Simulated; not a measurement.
# GaN-ML (1×1) on MoS2 (1×1), started at antiparallel, shifted by (1/3,2/3) (MoS2 trigonal-prismatic (1H); facing N atop S, held by symmetry; GaN-ML a predicted or substrate-bound sheet, here free; layers strained to one cell)

Values marked by level come from PBE+D3(BJ) (plane waves to 420 eV, PAW); PBE+D3(BJ) with spin-orbit coupling (plane waves to 420 eV, PAW); HSE06 (plane waves to 420 eV, PAW). Geometries and values that name no level are of the first. Values not marked SOC have no spin–orbit coupling; the runs are not spin-polarised; PBE gaps are too small against experiment. Its k-point mesh 12×12×1, Fermi–Dirac width 0.01 eV. HSE06 ran on meshes of its own (9×9×1); its edges and gaps are taken over the mesh and over extra points off it, mostly where PBE has its edges. A dipole correction is on.

The gap between facing atomic planes is 3.51 Å and the step of the vacuum level across the stack (top less bottom) comes out as -0.18 eV. The in-plane strain of GaN-ML against the same sheet relaxed alone is -1.7 %, the interaction energy of the frozen layers comes out as -19.8 meV/Å² and the interaction energy without the D3 term at this geometry comes out as +3.7 meV/Å². The PBE gap over the mesh and listed points off it comes out as 1.37 eV, direct and the valence and conduction edges under the vacuum level of the lower face is 5.53 and 4.15 eV. The HSE06 gap at the same geometry comes out as 2.03 eV, the PBE+SOC gap at the same geometry comes out as 1.37 eV and the valence and conduction offsets, upper less lower, from the shift of the potential inside the sheets is +0.38 and +1.06 eV. The pair of offsets from the separate layers' vacuum levels comes out as +0.71 and +1.39 eV and the alignment is type II (staggered).

```
CELL_PARAMETERS angstrom
      3.15398     0.00000     0.00000
     -1.57699     2.73143     0.00000
      0.00000     0.00000    24.47000
ATOMIC_POSITIONS crystal
  S  0.66667 0.33333 0.36469
  Mo 0.33333 0.66667 0.42872
  S  0.66667 0.33333 0.49273
  Ga 0.00000 0.00000 0.63607
  N  0.66667 0.33333 0.63684
```
